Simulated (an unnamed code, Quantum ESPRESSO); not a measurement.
An unnamed-code input for a self-consistent single point of AgGaS2 (I-42d, 8 atoms in the cell) (DFT, PBE, plane waves, default PAW files):

Unnamed-code input:
```yaml
# AgGaS2
crystal:
  lattice:
    - [-2.88477500, 2.88477500, 5.15853900]
    - [2.88477500, -2.88477500, 5.15853900]
    - [2.88477500, 2.88477500, -5.15853900]
  atoms:
    - { symbol: Ga, position_ang: [0.00000000, 0.00000000, 5.15853900] }
    - { symbol: Ga, position_ang: [2.88477500, 0.00000000, 2.57926950] }
    - { symbol: Ag, position_ang: [0.00000000, 0.00000000, 0.00000000] }
    - { symbol: Ag, position_ang: [-0.00000000, 2.88477500, 2.57926950] }
    - { symbol: S, position_ang: [1.21160550, 1.44238750, 6.44817375] }
    - { symbol: S, position_ang: [1.44238750, -1.21160550, 3.86890425] }
    - { symbol: S, position_ang: [1.67316950, 1.44238750, 1.28963475] }
    - { symbol: S, position_ang: [1.44238750, 4.09638050, -1.28963475] }
kpoints:
  mp_grid: { grid: [4, 4, 4] }
hamiltonian:
  xc: pbe
  pseudopotentials: { kind: paw }
scf:
  occupations: { method: fermi_dirac, width: 0.02 }
output:
  forces: true
  eigenvalues: true
  stress: true
```

Question: Give the Quantum ESPRESSO input for the same structure, mesh, smearing and functional.

Answer: This is the input that was run; spellings and numerical settings could be chosen otherwise.

```fortran
&CONTROL
    calculation = 'scf'
    prefix = 'scf'
    outdir = './tmp'
    pseudo_dir = './'
    tprnfor = .true.
    tstress = .true.
/
&SYSTEM
    ibrav = 0
    celldm(1) = 12.4283622662
    nat = 8
    ntyp = 3
    ecutwfc = 85
    occupations = 'smearing'
    smearing = 'fd'
    degauss = 0.00147
/
&ELECTRONS
    conv_thr = 1.0d-9
    mixing_beta = 0.4
/
ATOMIC_SPECIES
Ga    69.7230  Ga.upf
Ag   107.8682  Ag.upf
S     32.0600  S.upf
ATOMIC_POSITIONS {crystal}
Ga    0.5000000000    0.5000000000    0.0000000000
Ga    0.2500000000    0.7500000000    0.5000000000
Ag    0.0000000000    0.0000000000    0.0000000000
Ag    0.7500000000    0.2500000000    0.5000000000
S     0.8750000000    0.8350000000    0.4600000000
S     0.1650000000    0.6250000000    0.0400000000
S     0.3750000000    0.4150000000    0.5400000000
S     0.5850000000    0.1250000000    0.9600000000
K_POINTS {automatic}
4 4 4  0 0 0
CELL_PARAMETERS {alat}
  -0.4386285630     0.4386285630     0.7843532160
   0.4386285630    -0.4386285630     0.7843532160
   0.4386285630     0.4386285630    -0.7843532160
```

Basis, cutoffs, solver keys and any potentials are the target program's own. This input uses DFT, PBE, plane waves, PseudoDojo standard norm-conserving (PBE) pseudopotentials.

The starting cell has typed, rounded lattice constants, without a prior relaxation at this level. Its lattice was rescaled by a random factor within 2.5 % of one. For this run, on top of that: lattice scaled by 0.98.
